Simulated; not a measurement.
Start from ZnAu in the CsCl type structure (space group Pm-3m, No. 221; a = 3.187 Å; relaxed with 0.1 eV smearing). Axes: x, y, z lie along the cube axes.

Method: PBE, PAW, cutoff 420 eV, no spin-orbit coupling.

Modification: a pure shear with ε_xy = ε_yx = 0.0143; the atoms relax in the strained cell.

Task: Predict the stress tensor and what it implies for the stiffness.

Result: Stress of the strained cell less that of the base (GPa, compression positive):
```
    0.1    -1.3     0.0
   -1.3     0.1     0.0
    0.0     0.0     0.1
```

Then −Δσ/γ with γ = 2ε = 0.0286 gives secant stiffness values (nonlinear terms included at this strain): C66 ≈ 46 GPa.

No phonon test of stability was made.
